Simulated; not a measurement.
Subject: the energy of configuration A over configuration B. The value is E(A) − E(B).

Cell A: a slab of composition Si16H9O36F, 62 atoms, rectangular cell of 9.91 × 8.83 Å (87.5 Å²), symmetry P1 within 0.02 Å, 9.9 Å thick under 16 Å of vacuum, in-plane vectors held at the given values, so it may be strained; planes from bottom to top: H4O4 | Si8O12 | O4 | Si8O12 | O3F | H5O, its two faces unlike (dipole correction applied); a model cell; spin state with PBE: run without spin, k-point mesh 2×3×1.
```yaml
crystal:
  lattice:
    - [9.90916, 0.00000, 0.00000]
    - [0.00000, 8.83196, 0.00000]
    - [0.00000, 0.00000, 26.13534]
  atoms:
    - { symbol: Si, position: [0.00784, 0.04928, 0.56766] }
    - { symbol: Si, position: [0.25938, 0.22955, 0.59775] }
    - { symbol: Si, position: [0.25106, 0.55291, 0.55494] }
    - { symbol: Si, position: [0.00290, 0.71100, 0.59873] }
    - { symbol: Si, position: [0.00386, 0.34823, 0.40173] }
    - { symbol: Si, position: [0.25412, 0.53668, 0.43705] }
    - { symbol: Si, position: [0.25460, 0.87096, 0.40170] }
    - { symbol: Si, position: [0.00336, 0.03119, 0.44888] }
    - { symbol: O, position: [0.95848, 0.88650, 0.58961] }
    - { symbol: O, position: [0.13915, 0.10510, 0.60032] }
    - { symbol: O, position: [0.88843, 0.17273, 0.57250] }
    - { symbol: O, position: [0.05239, 0.03446, 0.50798] }
    - { symbol: O, position: [0.20080, 0.38659, 0.57378] }
    - { symbol: O, position: [0.31825, 0.25459, 0.65629] }
    - { symbol: O, position: [0.37790, 0.60458, 0.59069] }
    - { symbol: O, position: [0.12674, 0.67224, 0.55955] }
    - { symbol: O, position: [0.30397, 0.54906, 0.49615] }
    - { symbol: O, position: [0.05701, 0.68151, 0.65697] }
    - { symbol: O, position: [0.04951, 0.29904, 0.34366] }
    - { symbol: O, position: [0.88148, 0.47081, 0.39849] }
    - { symbol: O, position: [0.94947, 0.19680, 0.43032] }
    - { symbol: O, position: [0.12848, 0.41908, 0.43445] }
    - { symbol: O, position: [0.20564, 0.70000, 0.41532] }
    - { symbol: O, position: [0.38565, 0.91112, 0.43725] }
    - { symbol: O, position: [0.13216, 0.98827, 0.41340] }
    - { symbol: O, position: [0.29206, 0.87874, 0.34076] }
    - { symbol: H, position: [0.25283, 0.24246, 0.68353] }
    - { symbol: H, position: [0.99140, 0.64436, 0.68133] }
    - { symbol: H, position: [0.06994, 0.38100, 0.32034] }
    - { symbol: H, position: [0.26838, 0.97220, 0.32365] }
    - { symbol: Si, position: [0.50918, 0.05471, 0.55943] }
    - { symbol: Si, position: [0.75194, 0.23712, 0.59930] }
    - { symbol: Si, position: [0.75215, 0.55145, 0.55012] }
    - { symbol: Si, position: [0.50462, 0.71988, 0.59245] }
    - { symbol: Si, position: [0.50278, 0.35859, 0.39842] }
    - { symbol: Si, position: [0.75790, 0.53656, 0.43291] }
    - { symbol: Si, position: [0.76394, 0.87153, 0.39984] }
    - { symbol: Si, position: [0.50821, 0.03335, 0.44135] }
    - { symbol: O, position: [0.45610, 0.89051, 0.58009] }
    - { symbol: O, position: [0.63341, 0.10859, 0.59507] }
    - { symbol: O, position: [0.38436, 0.17414, 0.56233] }
    - { symbol: O, position: [0.55865, 0.04162, 0.50041] }
    - { symbol: O, position: [0.70036, 0.38348, 0.56571] }
    - { symbol: O, position: [0.78274, 0.27964, 0.65833] }
    - { symbol: O, position: [0.87270, 0.60341, 0.58824] }
    - { symbol: O, position: [0.62551, 0.66971, 0.55439] }
    - { symbol: O, position: [0.80826, 0.55523, 0.49174] }
    - { symbol: O, position: [0.54353, 0.33029, 0.33839] }
    - { symbol: O, position: [0.37857, 0.47875, 0.40168] }
    - { symbol: O, position: [0.45374, 0.19722, 0.42169] }
    - { symbol: O, position: [0.62950, 0.42234, 0.43182] }
    - { symbol: O, position: [0.71340, 0.69839, 0.40863] }
    - { symbol: O, position: [0.88017, 0.91048, 0.44244] }
    - { symbol: O, position: [0.63614, 0.98557, 0.40614] }
    - { symbol: O, position: [0.82263, 0.88418, 0.34147] }
    - { symbol: H, position: [0.70247, 0.32243, 0.67641] }
    - { symbol: H, position: [0.56127, 0.41973, 0.31810] }
    - { symbol: H, position: [0.82435, 0.98454, 0.32661] }
    - { symbol: F, position: [0.55908, 0.71119, 0.65028] }
    - { symbol: O, position: [0.55379, 0.39990, 0.69688] }
    - { symbol: H, position: [0.54612, 0.50644, 0.68787] }
    - { symbol: H, position: [0.47360, 0.35171, 0.68194] }
```

Cell B: a slab of composition Si16H9O36F, 62 atoms, rectangular cell of 9.91 × 8.83 Å (87.5 Å²), symmetry P1 within 0.02 Å, 9.5 Å thick under 17 Å of vacuum, in-plane vectors held at the given values, so it may be strained; planes from bottom to top: H4O4 | Si8O12 | O3 | O | Si8O12 | H5O4F, its two faces unlike (dipole correction applied); a model cell; spin state with PBE: run without spin, k-point mesh 2×3×1.
```yaml
crystal:
  lattice:
    - [9.90916, 0.00000, 0.00000]
    - [0.00000, 8.83196, 0.00000]
    - [0.00000, 0.00000, 26.12780]
  atoms:
    - { symbol: Si, position: [0.00298, 0.06593, 0.55495] }
    - { symbol: Si, position: [0.25447, 0.22828, 0.59306] }
    - { symbol: Si, position: [0.24158, 0.55503, 0.55236] }
    - { symbol: Si, position: [0.00522, 0.74213, 0.59530] }
    - { symbol: Si, position: [0.99384, 0.37473, 0.40009] }
    - { symbol: Si, position: [0.25638, 0.53320, 0.43463] }
    - { symbol: Si, position: [0.25390, 0.86433, 0.39651] }
    - { symbol: Si, position: [0.00228, 0.04359, 0.43679] }
    - { symbol: O, position: [0.94705, 0.89790, 0.56945] }
    - { symbol: O, position: [0.13315, 0.10266, 0.59095] }
    - { symbol: O, position: [0.88131, 0.18847, 0.56423] }
    - { symbol: O, position: [0.04954, 0.07456, 0.49545] }
    - { symbol: O, position: [0.19492, 0.38616, 0.56963] }
    - { symbol: O, position: [0.29990, 0.23867, 0.65260] }
    - { symbol: O, position: [0.36107, 0.61141, 0.59033] }
    - { symbol: O, position: [0.11239, 0.66863, 0.55471] }
    - { symbol: O, position: [0.29971, 0.55335, 0.49417] }
    - { symbol: O, position: [0.07051, 0.77069, 0.65170] }
    - { symbol: O, position: [0.00916, 0.39787, 0.33824] }
    - { symbol: O, position: [0.87655, 0.48649, 0.42145] }
    - { symbol: O, position: [0.95094, 0.19961, 0.41018] }
    - { symbol: O, position: [0.13442, 0.41047, 0.43043] }
    - { symbol: O, position: [0.20538, 0.69372, 0.41075] }
    - { symbol: O, position: [0.37686, 0.91523, 0.43448] }
    - { symbol: O, position: [0.12859, 0.98095, 0.40361] }
    - { symbol: O, position: [0.30054, 0.86188, 0.33636] }
    - { symbol: H, position: [0.37508, 0.30523, 0.66141] }
    - { symbol: H, position: [0.13053, 0.85660, 0.65551] }
    - { symbol: H, position: [0.99820, 0.50097, 0.32629] }
    - { symbol: H, position: [0.31316, 0.95934, 0.32013] }
    - { symbol: Si, position: [0.50282, 0.05410, 0.55380] }
    - { symbol: Si, position: [0.75875, 0.20777, 0.60507] }
    - { symbol: Si, position: [0.75281, 0.54906, 0.57525] }
    - { symbol: Si, position: [0.48386, 0.72926, 0.60110] }
    - { symbol: Si, position: [0.51599, 0.36275, 0.40197] }
    - { symbol: Si, position: [0.74788, 0.52548, 0.45707] }
    - { symbol: Si, position: [0.75326, 0.84015, 0.40877] }
    - { symbol: Si, position: [0.50644, 0.02816, 0.43644] }
    - { symbol: O, position: [0.45117, 0.88947, 0.57320] }
    - { symbol: O, position: [0.62720, 0.10890, 0.58990] }
    - { symbol: O, position: [0.37951, 0.17507, 0.55599] }
    - { symbol: O, position: [0.55753, 0.04433, 0.49526] }
    - { symbol: O, position: [0.71433, 0.38966, 0.60575] }
    - { symbol: O, position: [0.80724, 0.16386, 0.66272] }
    - { symbol: O, position: [0.87977, 0.62565, 0.60429] }
    - { symbol: O, position: [0.62175, 0.65736, 0.57687] }
    - { symbol: O, position: [0.79216, 0.51039, 0.51662] }
    - { symbol: O, position: [0.49949, 0.76210, 0.66224] }
    - { symbol: O, position: [0.58707, 0.36343, 0.34547] }
    - { symbol: O, position: [0.38743, 0.47724, 0.40240] }
    - { symbol: O, position: [0.46343, 0.19105, 0.41241] }
    - { symbol: O, position: [0.62218, 0.41079, 0.44713] }
    - { symbol: O, position: [0.70242, 0.69839, 0.44356] }
    - { symbol: O, position: [0.88013, 0.92106, 0.43720] }
    - { symbol: O, position: [0.63032, 0.96096, 0.40234] }
    - { symbol: O, position: [0.79433, 0.77396, 0.35195] }
    - { symbol: H, position: [0.75780, 0.08506, 0.68035] }
    - { symbol: H, position: [0.50367, 0.67120, 0.68317] }
    - { symbol: H, position: [0.61646, 0.46023, 0.33211] }
    - { symbol: H, position: [0.79333, 0.84771, 0.32454] }
    - { symbol: F, position: [0.53009, 0.42737, 0.67393] }
    - { symbol: H, position: [0.60255, 0.41245, 0.64924] }
```

Plane-wave PAW calculations with the program, its default PAW set, cutoff 420 eV, 500 eV for r2SCAN. The structures are at rest with PBE+D3(BJ), within the held lattices; other levels are single points on them. HSE06 runs on coarser k-point meshes, mended by the PBE difference between the two meshes. Neutral cells; Fermi-Dirac smearing of at most 0.05 eV in the solids, energies taken to zero width. The lattices are those relaxed with PBE+D3(BJ) or held as stated, so at other levels the solids can be strained, which adds to the spread. Larger cells are relaxed from a start prepared with the learned potential CHGNet, on a coarser mesh till forces fall under 0.03 eV/Å, which some starts already meet. A dispersion term (D3(BJ), or D4 for r2SCAN) was computed beside these levels and is taken off wherever the name lacks it. The PAW files were made for PBE and serve at the other functionals too. Space groups of crystals are read within 0.01 Å. No zero-point or thermal terms. The structures are the rest points that the relaxations reached, not proven lowest. No correction for cell size.

Task: Estimate the value that PBE+D3(BJ) returns for this input.

Result: -0.51 eV for A less B, so A lies lower.

Task: What do the other levels give, and how wide is the spread?

Result: 
| Functional | value (eV) | less PBE+D3(BJ) |
|---|---|---|
| PBE | -0.56 | -0.05 |
| r2SCAN | -0.56 | -0.05 |
| r2SCAN+D4 | -0.54 | -0.03 |
| HSE06 | -0.60 | -0.09 |

The levels shown span 0.09 eV, from HSE06 (-0.60) to PBE+D3(BJ) (-0.51).
